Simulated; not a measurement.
```
CELL_PARAMETERS angstrom
      6.80599     0.00001    -0.00006
      0.00001     5.90516     0.00005
     -0.00004     0.00005     5.53493
ATOMIC_POSITIONS crystal
  Sn 0.99965 0.33692 0.99927
  Zn 0.49964 0.33252 0.99888
  Zn 0.24965 0.83256 0.99885
  Sn 0.74961 0.83692 0.99928
  Sn 0.24966 0.16213 0.49929
  Zn 0.74971 0.16653 0.49884
  Sn 0.49963 0.66211 0.49930
  Zn 0.99961 0.66653 0.49883
  N  0.99872 0.33197 0.37827
  N  0.50073 0.32977 0.37358
  N  0.24856 0.82978 0.37362
  N  0.75058 0.83196 0.37829
  N  0.25063 0.16707 0.87833
  N  0.74859 0.16925 0.87356
  N  0.49869 0.66706 0.87832
  N  0.00066 0.66926 0.87362
```

Values marked by level come from PBE (plane waves to 420 eV, PAW); PBE with spin-orbit coupling (plane waves to 420 eV, PAW). Geometries and values that name no level are of the first. Values not marked SOC have no spin–orbit coupling. Its k-point mesh 3×4×4, Fermi–Dirac width 0.01 eV.

**Question.** Work out from the printed cell the composition and order of this alloy, its volume and its bond lengths, and give the gap at the levels named.

**Answer.** A 16-atom cell of (Zn,Sn)N started in the wurtzite structure, site fractions Zn 0.500, Sn 0.500, short-range order -0.33 among the nearest mixed sites of the first mixed sublattice (0 is random, a negative value favours unlike neighbours), space group Pna2_1 at the end, an ordered arrangement relaxed from a start without symmetry (P1).
The volume per atom comes out as 13.90 Å³, the N–Sn bonds (within 1.22 times the sum of covalent radii) is 2.091 Å on average, from 2.082 to 2.098 (16) and the N–Zn bonds (within 1.22 times the sum of covalent radii) comes out as 2.074 Å on average, from 2.067 to 2.085 (16). The PBE gap over the mesh and listed points off it is 0.12 eV and the PBE+SOC gap over the mesh and listed points off it is 0.12 eV.
